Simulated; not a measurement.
Starting geometry of a relaxation of a model of amorphous Ge-Sb-Te (Ge$_{8}$Sb$_{16}$Te$_{32}$), as a machine-learned potential (CHGNet) left it. It is a model cell: composition and starting density were chosen by hand, and all elements were melted together.

```yaml
crystal:
  lattice:
    - [12.34307, 0.00000, 0.00000]
    - [0.00000, 12.34307, 0.00000]
    - [0.00000, 0.00000, 12.34307]
  atoms:
    - { symbol: Ge, position: [0.08329, 0.90771, 0.87821] }
    - { symbol: Ge, position: [0.27219, 0.61519, 0.93596] }
    - { symbol: Ge, position: [0.33810, 0.46657, 0.21573] }
    - { symbol: Ge, position: [0.17072, 0.18495, 0.61224] }
    - { symbol: Ge, position: [0.80481, 0.78885, 0.75722] }
    - { symbol: Ge, position: [0.37050, 0.44633, 0.67492] }
    - { symbol: Ge, position: [0.86408, 0.74037, 0.09505] }
    - { symbol: Ge, position: [0.23269, 0.90516, 0.48332] }
    - { symbol: Sb, position: [0.09651, 0.63691, 0.67289] }
    - { symbol: Sb, position: [0.73416, 0.12376, 0.69037] }
    - { symbol: Sb, position: [0.64478, 0.37687, 0.47555] }
    - { symbol: Sb, position: [0.38673, 0.01494, 0.09229] }
    - { symbol: Sb, position: [0.74681, 0.29179, 0.13933] }
    - { symbol: Sb, position: [0.93473, 0.00596, 0.45552] }
    - { symbol: Sb, position: [0.84165, 0.64923, 0.43216] }
    - { symbol: Sb, position: [0.17778, 0.77482, 0.23058] }
    - { symbol: Sb, position: [0.53240, 0.78131, 0.44121] }
    - { symbol: Sb, position: [0.65911, 0.83709, 0.06181] }
    - { symbol: Sb, position: [0.46512, 0.20923, 0.46079] }
    - { symbol: Sb, position: [0.67398, 0.50428, 0.80266] }
    - { symbol: Sb, position: [0.99662, 0.44349, 0.96133] }
    - { symbol: Sb, position: [0.37982, 0.92484, 0.80573] }
    - { symbol: Sb, position: [0.05545, 0.29287, 0.29195] }
    - { symbol: Sb, position: [0.48089, 0.28061, 0.94112] }
    - { symbol: Te, position: [0.95093, 0.20203, 0.61562] }
    - { symbol: Te, position: [0.21462, 0.09740, 0.81169] }
    - { symbol: Te, position: [0.03876, 0.69434, 0.94221] }
    - { symbol: Te, position: [0.67013, 0.69489, 0.25325] }
    - { symbol: Te, position: [0.42408, 0.97471, 0.57980] }
    - { symbol: Te, position: [0.55758, 0.56709, 0.58751] }
    - { symbol: Te, position: [0.93494, 0.88511, 0.24533] }
    - { symbol: Te, position: [0.07323, 0.65941, 0.42986] }
    - { symbol: Te, position: [0.75929, 0.84750, 0.54163] }
    - { symbol: Te, position: [0.34603, 0.65349, 0.35590] }
    - { symbol: Te, position: [0.46839, 0.96724, 0.30320] }
    - { symbol: Te, position: [0.78437, 0.52489, 0.02827] }
    - { symbol: Te, position: [0.14751, 0.96577, 0.09207] }
    - { symbol: Te, position: [0.72732, 0.27382, 0.87383] }
    - { symbol: Te, position: [0.87001, 0.55997, 0.68056] }
    - { symbol: Te, position: [0.48357, 0.51479, 0.94933] }
    - { symbol: Te, position: [0.32415, 0.25518, 0.11464] }
    - { symbol: Te, position: [0.15976, 0.09159, 0.38775] }
    - { symbol: Te, position: [0.97202, 0.22339, 0.08133] }
    - { symbol: Te, position: [0.35964, 0.76951, 0.07059] }
    - { symbol: Te, position: [0.07521, 0.88351, 0.63524] }
    - { symbol: Te, position: [0.54942, 0.37834, 0.25079] }
    - { symbol: Te, position: [0.31625, 0.70649, 0.72610] }
    - { symbol: Te, position: [0.70569, 0.13654, 0.45096] }
    - { symbol: Te, position: [0.59929, 0.81478, 0.83424] }
    - { symbol: Te, position: [0.11542, 0.48809, 0.17251] }
    - { symbol: Te, position: [0.48407, 0.25095, 0.70538] }
    - { symbol: Te, position: [0.63931, 0.06826, 0.10398] }
    - { symbol: Te, position: [0.18497, 0.42598, 0.81339] }
    - { symbol: Te, position: [0.86584, 0.98143, 0.84429] }
    - { symbol: Te, position: [0.27884, 0.35783, 0.48810] }
    - { symbol: Te, position: [0.85390, 0.41157, 0.34987] }
```

Computed with PBE-D3(BJ), scalar-relativistic without spin-orbit coupling, PAW (unnamed code default set, large-core Te) (plane waves to 420 eV). Sampling: one k-point at (1/4, 1/4, 1/4); Fermi-Dirac width 0.05 eV; no spin polarisation. The cell may change its volume and shape.

Bonds are counted up to Ge-Ge 2.85 Å, Ge-Sb 3.11 Å, Ge-Te 3.12 Å, Sb-Sb 3.34 Å, Sb-Te 3.42 Å, Te-Te 3.31 Å.

**Question.** What does the relaxation do?

**Answer.** The energy falls by 156 meV/atom in 39 steps, and the largest force component goes from 1.13 to 0.027 eV/Å. Self-consistency was reached. The volume changes by -6.8 %, to 1752.7 Å³ (the energy change holds a step of up to some meV/atom where a fresh plane-wave basis is taken at the new cell). Stress components of up to 0.0 GPa stay. Mean coordination at one set of cut-offs (metal atoms count anions alone where O, N, F or Cl are present): Ge 4.12 to 3.25, Sb 4.88 to 5.56, Te 3.34 to 3.66.

**Question.** Which 12 atoms move most, and how (Å, apart from the cell's own change and a common shift)?

**Answer.** 
```json
[
 {"atom": "Te52", "dx": "-1.34", "dy": "-0.48", "dz": "-1.61"},
 {"atom": "Ge6", "dx": "0.60", "dy": "1.13", "dz": "-0.90"},
 {"atom": "Ge4", "dx": "-0.90", "dy": "0.56", "dz": "1.12"},
 {"atom": "Te37", "dx": "-0.73", "dy": "0.73", "dz": "1.08"},
 {"atom": "Te39", "dx": "0.42", "dy": "-1.32", "dz": "-0.17"},
 {"atom": "Te25", "dx": "-1.17", "dy": "-0.42", "dz": "0.47"},
 {"atom": "Te42", "dx": "-0.06", "dy": "0.72", "dz": "1.08"},
 {"atom": "Te31", "dx": "-0.79", "dy": "-0.96", "dz": "0.15"},
 {"atom": "Te48", "dx": "0.23", "dy": "-0.06", "dz": "-1.22"},
 {"atom": "Sb10", "dx": "-0.87", "dy": "-0.75", "dz": "0.32"},
 {"atom": "Ge5", "dx": "1.08", "dy": "0.15", "dz": "-0.21"},
 {"atom": "Sb11", "dx": "0.86", "dy": "-0.61", "dz": "0.25"}
]
```
